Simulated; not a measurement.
## Effective masses and thermopower of GaAs (Imm2)

Input:

```
CELL_PARAMETERS angstrom
      0.03074     2.82877     2.76982
      2.82877     0.03074     2.76982
      2.85951     2.85951     0.00000
ATOMIC_POSITIONS crystal
  Ga 0.00165 0.00165 0.99835
  As 0.24835 0.24835 0.25165
```

The numbers are results of r2SCAN with spin-orbit coupling, rigid bands (plane waves, PAW), not measurements. Condition of this run: biaxial stress in (110) of 2.4 GPa (compression positive) (the target of the relaxation). How the cell was made: cell and atoms relaxed with PBEsol, then loaded as said.

```yaml
band_gap: 0.99 eV
electron conductivity mass (300 K, dilute): 0.071 (x), 0.071 (y), 0.068 (z) mₑ
hole conductivity mass (300 K, dilute): 0.34 (x), 0.34 (y), 0.27 (z) mₑ
effective density of states N_c (300 K): 4.2e17 cm⁻³
effective density of states N_v (300 K): 3.9e18 cm⁻³
density_of_states_mass_electrons: 0.066 mₑ
density_of_states_mass_holes: 0.29 mₑ
Seebeck coefficient, n-type 1e19 cm⁻³, 300 K: -130 μV/K
Seebeck coefficient, p-type 1e19 cm⁻³, 300 K: 201 μV/K
```

Rigid bands; masses and Seebeck coefficients take one relaxation time τ for all states and one kind of carrier; polarons and phonon drag are left out. Geometry: cell and atoms relaxed with PBEsol.
